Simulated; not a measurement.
Lattice thermal conductivity (direction average) of zinc blende SiC from a three-phonon Boltzmann calculation with natural isotopes, PBEsol density-functional theory (plane waves, PAW); third-order constants from a 128-atom supercell out to 5.0 Å, harmonic mesh 8×8×8, k mesh 8×8×8, scattering mesh 21×21×21. Another polymorph of this substance is known too; which is more stable was not tested here. Dynamical quadrupoles are not included in the interpolation of the phonons between the solved wave vectors. Unless called populations, κ holds the coherence term between modes besides the Boltzmann populations.

```tsv
T (K)	κ (W/m/K)
250	?
300	434
400	292
500	221
600	179
800	130
1000	103
```

Q: Fit a power law y = A x^b to κ (y) against T (x) over the rows shown, predict the withheld row, and say how far to trust it.

A: With u = ln x and v = ln y, the means are 6.317 and 5.306, Σ(u−ū)(v−v̄) = -1.168 and Σ(u−ū)² = 0.9830, so the slope is -1.19 and the intercept 12.81. The largest residual of the fit is 17. At x = 250 it predicts 518; the computed value is 573, so the extrapolation misses by -54.6 (-9.5 %). The form of the fit is imposed, not derived, and one withheld row is a single test of it.

Supercell, cutoff and meshes were set by a common rule and not converged for this crystal in particular.

Whether this phase is the stable one at each condition was not tested.

The PAW data sets were generated under PBE and serve the other functionals too.

The program is a quantum-chemistry and plane-wave code.
